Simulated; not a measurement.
Levels about the gap of amorphous Si24O12C12N20H8 (76 atoms in a cell of 978 Å³, 2.20 g/cm³; zone centre alone, so wide bands show as single levels with stretches between that a denser mesh fills), at the geometry that PBE relaxed, where it gives 0.1 GPa on a denser mesh. The participation number counts the atoms over which a state spreads; weights are charges in smoothed Voronoi cells. The levels come from a single point, so bond lengths are those of that geometry. Method of the levels: PBE, scalar-relativistic without spin-orbit coupling. Sampling: the zone centre alone; Fermi-Dirac width 0.02 eV; no spin polarisation. So small a spacing is near the smearing width and the bands' dispersion over the mesh, so it is a value of this cell and mesh.

Preparation: random packing, a CHGNet melt and quench, and a DFT relaxation. O and N atoms were pushed apart under 1.9 Å during the dynamics, to hinder bonds among them. The hot cell started wider than the set density and was brought back towards it in steps. It is the lowest in DFT energy of 2 quenches. It is a model cell: composition and starting density were chosen by hand, and all elements were melted together. No dispersion term was used. Its density started from a set value of 2.30 and ended at 2.20 g/cm³. The quench (nominally 710 K/ps over its main leg) was far faster than any real one, so the model tends to hold more defects than a real film. A cell of this size samples the disorder only roughly. Volume and shape were free in the relaxation. On a 2×2×2 Γ-centred mesh force components of up to 0.26 eV/Å stay, since the relaxation ran on the zone centre alone.

```tsv
E - E(highest filled), eV	filling	participation number	largest on	weight N	weight Si	weight C	weight H
-1.32	filled	6.0	N, 2 neighbours	0.70	0.10	0.13	0.05
-1.18	filled	9.5	Si, 2 neighbours	0.33	0.53	0.08	0.03
-0.54	filled	4.5	Si, 2 neighbours	0.13	0.54	0.06	0.23
-0.49	filled	18.9	N, 2 neighbours	0.42	0.34	0.17	0.04
-0.31	filled	19.2	Si, 3 neighbours	0.28	0.32	0.27	0.07
-0.23	filled	11.5	N, 2 neighbours	0.38	0.37	0.19	0.02
0.00	filled	7.1	C, 3 neighbours	0.15	0.29	0.38	0.07
0.15	empty	13.2	C, 3 neighbours	0.23	0.19	0.48	0.05
0.89	empty	9.9	Si, 2 neighbours	0.18	0.61	0.14	0.04
1.38	empty	13.6	C, 3 neighbours	0.18	0.33	0.39	0.03
1.58	empty	29.4	C, 3 neighbours	0.17	0.38	0.32	0.07
1.64	empty	25.0	Si, 3 neighbours	0.17	0.33	0.38	0.07
2.04	empty	33.2	C, 3 neighbours	0.21	0.35	0.29	0.07
2.25	empty	15.5	Si, 2 neighbours	0.14	0.47	0.21	0.09
```

Most localised among these is the filled level at -0.54 eV, on a Si atom, which has 2 neighbours (H 1.55 Å, N 1.76 Å).
